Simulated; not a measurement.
Start of a relaxation of (PbSe)10/(PbTe)2 rock salt (001) superlattice on PbTe:

```yaml
crystal:
  lattice:
    - [4.64529, 0.00000, 0.00000]
    - [0.00000, 4.64529, 0.00000]
    - [0.00000, 0.00000, 36.43324]
  atoms:
    - { symbol: Pb, position: [0.00000, 0.00000, 0.00000] }
    - { symbol: Se, position: [0.50000, 0.50000, 0.00000] }
    - { symbol: Pb, position: [0.50000, 0.50000, 0.08197] }
    - { symbol: Se, position: [0.00000, 0.00000, 0.08197] }
    - { symbol: Pb, position: [0.00000, 0.00000, 0.16394] }
    - { symbol: Se, position: [0.50000, 0.50000, 0.16394] }
    - { symbol: Pb, position: [0.50000, 0.50000, 0.24591] }
    - { symbol: Se, position: [0.00000, 0.00000, 0.24591] }
    - { symbol: Pb, position: [0.00000, 0.00000, 0.32788] }
    - { symbol: Se, position: [0.50000, 0.50000, 0.32788] }
    - { symbol: Pb, position: [0.50000, 0.50000, 0.40985] }
    - { symbol: Se, position: [0.00000, 0.00000, 0.40985] }
    - { symbol: Pb, position: [0.00000, 0.00000, 0.49182] }
    - { symbol: Se, position: [0.50000, 0.50000, 0.49182] }
    - { symbol: Pb, position: [0.50000, 0.50000, 0.57379] }
    - { symbol: Se, position: [0.00000, 0.00000, 0.57379] }
    - { symbol: Pb, position: [0.00000, 0.00000, 0.65576] }
    - { symbol: Se, position: [0.50000, 0.50000, 0.65576] }
    - { symbol: Pb, position: [0.50000, 0.50000, 0.73774] }
    - { symbol: Se, position: [0.00000, 0.00000, 0.73774] }
    - { symbol: Pb, position: [0.00000, 0.00000, 0.82379] }
    - { symbol: Te, position: [0.50000, 0.50000, 0.82379] }
    - { symbol: Pb, position: [0.50000, 0.50000, 0.91394] }
    - { symbol: Te, position: [0.00000, 0.00000, 0.91394] }
```

Calculation: PBE (plane waves to 420 eV, PAW). Scalar-relativistic, without spin–orbit coupling. Its k-point mesh 7×7×1, Fermi–Dirac width 0.01 eV.

Held fixed: cell quantities a, b, angles; free forces relaxed under 0.02 eV/Å.

Problem. What does it relax into, and how much energy is released?

Solution. The energy falls by 0.238 eV, and the end has space group P4/nmm, which the start had and the run cannot lower.

```yaml
crystal:
  lattice:
    - [4.64529, 0.00000, 0.00000]
    - [0.00000, 4.64529, 0.00000]
    - [0.00000, 0.00000, 37.29787]
  atoms:
    - { symbol: Pb, position: [0.00000, 0.00000, 0.99896] }
    - { symbol: Se, position: [0.50000, 0.50000, 0.99775] }
    - { symbol: Pb, position: [0.50000, 0.50000, 0.08022] }
    - { symbol: Se, position: [0.00000, 0.00000, 0.08075] }
    - { symbol: Pb, position: [0.00000, 0.00000, 0.16302] }
    - { symbol: Se, position: [0.50000, 0.50000, 0.16279] }
    - { symbol: Pb, position: [0.50000, 0.50000, 0.24523] }
    - { symbol: Se, position: [0.00000, 0.00000, 0.24533] }
    - { symbol: Pb, position: [0.00000, 0.00000, 0.32770] }
    - { symbol: Se, position: [0.50000, 0.50000, 0.32765] }
    - { symbol: Pb, position: [0.50000, 0.50000, 0.41004] }
    - { symbol: Se, position: [0.00000, 0.00000, 0.41009] }
    - { symbol: Pb, position: [0.00000, 0.00000, 0.49250] }
    - { symbol: Se, position: [0.50000, 0.50000, 0.49241] }
    - { symbol: Pb, position: [0.50000, 0.50000, 0.57472] }
    - { symbol: Se, position: [0.00000, 0.00000, 0.57494] }
    - { symbol: Pb, position: [0.00000, 0.00000, 0.65751] }
    - { symbol: Se, position: [0.50000, 0.50000, 0.65699] }
    - { symbol: Pb, position: [0.50000, 0.50000, 0.73878] }
    - { symbol: Se, position: [0.00000, 0.00000, 0.73998] }
    - { symbol: Pb, position: [0.00000, 0.00000, 0.82303] }
    - { symbol: Te, position: [0.50000, 0.50000, 0.82614] }
    - { symbol: Pb, position: [0.50000, 0.50000, 0.91471] }
    - { symbol: Te, position: [0.00000, 0.00000, 0.91159] }
```
